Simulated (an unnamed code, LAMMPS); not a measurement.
## Si well of 13 atomic layers along [001] in random Si0.8Ge0.2, interfaces graded over 8 layers

Cell 16.58 × 16.58 × 54.89 Å, Si631Ge89, 720 atoms. Prepared with Tersoff's 1989 multicomponent potential (SiCGe.tersoff) run with LAMMPS: minimisation. 

From that structure, 2 relaxation steps were taken in the same fixed cell, which leaves forces of some 0.01 eV/Å, with PBE, support functions at accuracy medium on the grid of 370 eV run with the unnamed code. Basis: localised support functions (accuracy medium) on a full density matrix. k-points: zone centre alone; occupations: Fermi-Dirac, 0.010 eV; spin polarisation not allowed. Scalar-relativistic, no spin-orbit coupling.

Q: What do these first DFT steps change in the classical structure at fixed cell?

A: The energy falls by 0.2 meV an atom over 2 steps; atoms move by 0.008 Å root mean square, 0.02 Å at most.
```json
[
 {"quantity": "4-fold atoms (%)", "classical minimum": "100.0", "after DFT steps": "100.0"},
 {"quantity": "spread of bond angles (°)", "classical minimum": "0.7", "after DFT steps": "0.8"}
]
```
